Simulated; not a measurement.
Start of a relaxation of (GaSb)7/(InSb)7 zinc blende (110) superlattice on GaSb (the substrate's cell is 0.3 % off cubic on its mesh, so the two in-plane strains differ):

```xyz
28
Lattice="4.3996 0.0000 0.0000 0.0000 6.2011 0.0000 0.0000 0.0000 32.5230" Properties=species:S:1:pos:R:3 pbc="T T T"
Ga     0.0000     0.0000     0.0000
Sb     2.1998     1.5503     0.0000
Ga     2.1998     3.1005     2.1998
Sb     0.0000     4.6508     2.1998
Ga     0.0000     0.0000     4.3996
Sb     2.1998     1.5503     4.3996
Ga     2.1998     3.1005     6.5995
Sb     0.0000     4.6508     6.5995
Ga     0.0000     0.0000     8.7993
Sb     2.1998     1.5503     8.7993
Ga     2.1998     3.1005    10.9991
Sb     0.0000     4.6508    10.9991
Ga     0.0000     0.0000    13.1989
Sb     2.1998     1.5503    13.1989
In     2.1998     3.1005    15.5220
Sb     0.0000     4.6508    15.5220
In     0.0000     0.0000    17.9683
Sb     2.1998     1.5503    17.9683
In     2.1998     3.1005    20.4146
Sb     0.0000     4.6508    20.4146
In     0.0000     0.0000    22.8609
Sb     2.1998     1.5503    22.8609
In     2.1998     3.1005    25.3072
Sb     0.0000     4.6508    25.3072
In     0.0000     0.0000    27.7536
Sb     2.1998     1.5503    27.7536
In     2.1998     3.1005    30.1999
Sb     0.0000     4.6508    30.1999
```

The numbers are results of PBE (plane waves to 420 eV, PAW), not measurements. Scalar-relativistic, without spin–orbit coupling. Its k-point mesh 7×5×1, Fermi–Dirac width 0.01 eV.

Held fixed: cell quantities a, b, angles; free forces relaxed under 0.02 eV/Å.

### Question
What does it relax into, and how much energy is released?

### Answer
The energy falls by 0.623 eV, and the end has space group Pmm2, which the start had and the run cannot lower.

```xyz
28
Lattice="4.3996 0.0000 0.0000 0.0000 6.2011 0.0000 0.0000 0.0000 32.6873" Properties=species:S:1:pos:R:3 pbc="T T T"
Ga     0.0000    -0.0447     0.0537
Sb     2.1998     1.4741     0.0771
Ga     2.1998     3.0419     2.2522
Sb     0.0000     4.5802     2.2316
Ga     0.0000    -0.0644     4.4312
Sb     2.1998     1.4832     4.4392
Ga     2.1998     3.0367     6.6328
Sb     0.0000     4.5850     6.6328
Ga     0.0000    -0.0644     8.8344
Sb     2.1998     1.4832     8.8264
Ga     2.1998     3.0419    11.0134
Sb     0.0000     4.5802    11.0340
Ga     0.0000    -0.0447    13.2119
Sb     2.1998     1.4741    13.1885
In     2.1998     3.0641    15.5480
Sb     0.0000     4.7873    15.5163
In     0.0000    -0.0145    17.9986
Sb     2.1998     1.6957    18.0371
In     2.1998     3.0973    20.5067
Sb     0.0000     4.8023    20.4911
In     0.0000    -0.0095    22.9765
Sb     2.1998     1.6945    22.9765
In     2.1998     3.0973    25.4462
Sb     0.0000     4.8023    25.4618
In     0.0000    -0.0145    27.9543
Sb     2.1998     1.6957    27.9158
In     2.1998     3.0641    30.4049
Sb     0.0000     4.7873    30.4366
```
